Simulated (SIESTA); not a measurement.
# Short convergence ladders for InAs (R3m, 2 atoms in the cell)

```xyz
2
Lattice="0.0000 3.0209 3.0209 3.0209 0.0000 3.0209 3.0209 3.0209 0.0000" Properties=species:S:1:pos:R:3 pbc="T T T"
In     0.0289     0.0289     0.0289
As     1.5105     1.5105     1.5105
```

Base method: LDA PW92, numerical atomic orbitals TZP, PseudoDojo LDA standard norm-conserving potentials (rewritten from UPF to PSML) (SIESTA 5.4.2).

Base settings: XC.functional = LDA; XC.authors = PW92; potentials = PseudoDojo LDA standard; PAO.BasisSize = TZP; PAO.EnergyShift = 0.01 Ry; MeshCutoff = 300 Ry; kgrid.MonkhorstPack = 6 6 6; OccupationFunction = FD; ElectronicTemperature = 580.23 K; MaxSCFIterations = 150.

Core times come from one kind of shared machine, to one figure; runs under 30 s give none.

**The k-point mesh**

Only quantities that move along the ladder and can be compared are tabulated.

| kgrid.MonkhorstPack | free energy less the last step's (meV/atom) | pressure (GPa) | largest difference of a force vector from the last step's (eV/Å) | core time / last (rough) |
|---|---|---|---|---|
| 2 2 2 | 1039.84 | 8.00 | 0.270 | – |
| 6 6 6 | 10.14 | -0.25 | 0.009 | 0.09 |
| 7 7 7 | 4.35 | -0.30 | 0.005 | 0.08 |
| 11 11 11 | 0.27 | -0.33 | 0.001 | 0.1 |
| 12 12 12 | 0.14 | -0.33 | 0.001 | 0.2 |
| 18 18 18 | 0.00 | -0.33 | 0.000 | 0.4 |
| 23 23 23 | 0.00 | -0.33 | 0.000 | 1 |

Coarsest kgrid.MonkhorstPack that holds the pressure within 1 GPa of the last step, with all finer ones: 6 6 6, at about 0.09 of the last step's time; the step before is off by 8.3 GPa.

Coarsest kgrid.MonkhorstPack that holds the forces within 0.01 eV/Å of the last step, with all finer ones: 6 6 6, at about 0.09 of the last step's time; the step before is off by 0.27 eV/Å.

Coarsest kgrid.MonkhorstPack that holds the free energy within 0.5 meV/atom of the last step, with all finer ones: 11 11 11, at about 0.1 of the last step's time; the step before is off by 4.4 meV/atom.

**The k-point mesh at a smearing width of 0.05 eV**

The second cell is the first with its lattice scaled by 0.98.

Only quantities that move along the ladder and can be compared are tabulated.

```csv
kgrid.MonkhorstPack,free energy less the last step's (meV/atom),energy of the compressed cell less the first (meV/atom),pressure (GPa),largest difference of a force vector from the last step's (eV/Å),core time / last (rough)
4 4 4,70.92,21.71,0.22,0.030,–
5 5 5,25.05,17.33,-0.14,0.015,0.1
9 9 9,1.01,15.55,-0.32,0.002,0.1
10 10 10,0.51,15.51,-0.33,0.002,0.2
15 15 15,0.02,15.43,-0.33,0.000,0.3
22 22 22,0.00,15.40,-0.33,0.000,1
```

Coarsest kgrid.MonkhorstPack that holds the energy of the compressed cell less the first within 0.5 meV/atom of the last step, with all finer ones: 9 9 9, at about 0.1 of the last step's time; the step before is off by 1.9 meV/atom.

Coarsest kgrid.MonkhorstPack that holds the forces within 0.02 eV/Å of the last step, with all finer ones: 5 5 5, at about 0.1 of the last step's time; the step before is off by 0.030 eV/Å.

Coarsest kgrid.MonkhorstPack that holds the pressure within 0.05 GPa of the last step, with all finer ones: 9 9 9, at about 0.1 of the last step's time; the step before is off by 0.19 GPa.

The energy difference between the two cells stays within 1 meV/atom of the last step's from 9 9 9 on, the total only from 10 10 10 on: much of the error is common to both cells and cancels.

**The width of Gaussian smearing**

In this ladder: kgrid.MonkhorstPack = 10 10 10; OccupationFunction = MP; OccupationMPOrder = 0.

Narrow widths need finer meshes than wide ones, so the last steps can hold mesh noise.

Only quantities that move along the ladder and can be compared are tabulated; pressure and forces are left out.

```tsv
ElectronicTemperature	free energy less the last step's (meV/atom)	core time / last (rough)
11604.5 K	-13.75	0.5
5802.26 K	-1.02	0.6
3481.36 K	-0.30	0.6
2320.9 K	-0.15	0.5
1160.45 K	-0.03	0.6
580.23 K	0.00	1
```

Widest ElectronicTemperature that holds the free energy within 2 meV/atom of the last step, with all finer ones: 5802.26 K; the step before is off by 14 meV/atom.

On the base run: the starting cell has typed, rounded lattice constants, without a prior relaxation at this level. Its lattice was rescaled by up to half a per cent. One atom was moved a little off its site on purpose. Values carry the incompleteness of an atom-centred basis. The run gives no clean gap (levels at the Fermi energy touch, overlap or are partly filled at this smearing), which alone does not show that the compound is a metal.

Left out of this page: 2 runs of the series outside the window shown, repeating another row's setting, or not comparable.
